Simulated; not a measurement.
For quartz-high SiO2 (high-temperature phase), PBE-D3(BJ) (PAW) gives:

- lattice constant a = 5.081 Å
- c axis length = 5.569 Å

### Question
What does r²SCAN-D4 (PAW) give for the same quantities?

### Answer

- lattice constant a: 5.054 Å (drops by 0.5 %)
- lattice parameter c: 5.539 Å (drops by 0.5 %)

Changes are worked out from the printed values.

Unless a cell is named, each level is at its own relaxed cell (PBE-D3(BJ) 13.83, r²SCAN-D4 13.61 Å³/atom).

Caveats: symmetry holds this phase in the static calculation, where it need not be a minimum (PBE-D3(BJ), r²SCAN-D4). The program's density-functional and Hartree–Fock values are scalar-relativistic unless marked +SOC, with PAW data made under PBE.
